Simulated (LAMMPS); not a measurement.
An MD run on a melt made from SiC (zinc blende), 1000 atoms, at 3620 K and 0 GPa, brought to that temperature within a few picoseconds.

Model: classical MD, pair style edip/multi, file SiC.edip; code LAMMPS.

```
t (ps)    Green-Kubo integral (mPa s)
--------  ---------------------------
0.001000                        0.166
0.002000                        0.267
0.003000                        0.357
0.004000                        0.436
0.006000                        0.559
0.007000                        0.604
0.009000                        0.669
0.01200                         0.713
0.01500                         0.722
0.01900                         0.719
0.02400                         0.727
0.03000                         0.751
0.03800                         0.765
0.04800                         0.802
0.06100                         0.838
0.07700                         0.868
0.09700                         0.915
0.1220                          0.935
0.1530                          0.975
0.1920                           1.00
0.2420                           1.05
0.3040                           1.06
0.3830                           1.08
0.4810                           1.11
0.6050                           1.13
0.7610                           1.16
0.9560                           1.07
1.202                            1.07
1.511                            1.01
1.900                           0.840
2.388                           0.909
3.003                           0.931
3.775                           0.783
4.745                           0.734
5.965                           0.799
7.499                           0.860
```

State found: liquid.

Q: Estimate the shear viscosity (Green-Kubo) from the mean of the integral from 1.900 ps on. How firm is it?

A: Shear viscosity (Green-Kubo): roughly 0.84 mPa s. The integral has no clean plateau: it peaks at 1.16 mPa s near 0.76 ps, then falls and wanders between 0.73 and 0.93 mPa s. The scatter of the late points alone gives ± 0.03 mPa s, which understates the uncertainty, since noise in the integral builds up with time and a cut near the peak would give a clearly higher value.

Caution: enthalpy drifts during the constant-pressure average: a transition or slow ageing; fluctuation values are void. Caution: at ambient pressure real SiC sublimes or decomposes before or as it melts, so this liquid is the model's. Caution: a run this short can hold a crystal over, or a liquid under, the potential's melting point.
